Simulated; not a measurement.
**Cl on the 1x1 (0001) surface of hexagonal WC (cut with top plane W), one in a 2x2 cell, started at the site 'over C at depth 1.4 Å'**

Host crystal: hexagonal WC, a metal or without a clear band gap (PBE).

Computed with r2SCAN, at the PBE geometry (plane waves to 500 eV, PAW).

Slab: 29 atoms, 8.4 Å thick at the start under the adsorbate (thin: gaps and levels are the slab's own); k 6x6x1, smearing 0.1 eV, dipole-corrected; single point; on the structure that PBE left under its start's symmetry; no spin, no spin-orbit, no U, no dispersion correction. At the end it is bonded to 3 W. In PBE it is, or lies within 0.03 eV of, the lowest of the starts that converged; the order may differ at this level.

| Property | Value |
|---|---|
| adsorption energy against ½ Cl2(g) at the same level | -3.20 eV |
| work function of the top face | 4.08 eV |
| change of the work function | -0.99 eV |
| change of the step from the bottom to the top vacuum level, against the clean slab | -0.97 eV |
| height of the binding atom over the mean of the host atoms within 0.3 Å of the top one | 1.796 Å |
| nearest host atoms of the binding atom | W at 2.50 Å, W at 2.50 Å, W at 2.50 Å |
| cost | around 5 core-minutes (rough) |

A negative adsorption energy means that the adsorbate is more stable on the surface than in its reference.
